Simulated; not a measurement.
# GeS2 (I-42d, No. 122, 6 atoms in the cell; start COD 1528803)

All values below come from r²SCAN (plane waves, PAW).

Run with plane-wave cutoff 560 eV, 10×10×10 k mesh, Fermi–Dirac smearing 0.01 eV, scalar-relativistic PAW data made under PBE.

Cell (relaxed at this level):

```yaml
crystal:
  lattice:
    - [-2.83915, 2.83915, 4.50897]
    - [2.83915, -2.83915, 4.50897]
    - [2.83915, 2.83915, -4.50897]
  atoms:
    - { symbol: S, position: [0.37500, 0.35311, 0.47811] }
    - { symbol: S, position: [0.64689, 0.12500, 0.02189] }
    - { symbol: S, position: [0.87500, 0.89689, 0.52189] }
    - { symbol: S, position: [0.10311, 0.62500, 0.97811] }
    - { symbol: Ge, position: [0.00000, 0.00000, 0.00000] }
    - { symbol: Ge, position: [0.75000, 0.25000, 0.50000] }
```

band gap: 2.99 eV (on the SCF k mesh)
Γ–Γ gap: 3.19 eV
bulk modulus: 22.5 GPa

Note: the relaxation could not lower the start's symmetry, so the cell can be a saddle point above a distorted one; the bulk modulus is −V dP/dV from two relaxed cells at ±2 % in volume.

Spin–orbit coupling is not included.

Static lattice: no zero-point or thermal effects.

It cost very roughly 15 core-minutes of CPU time.
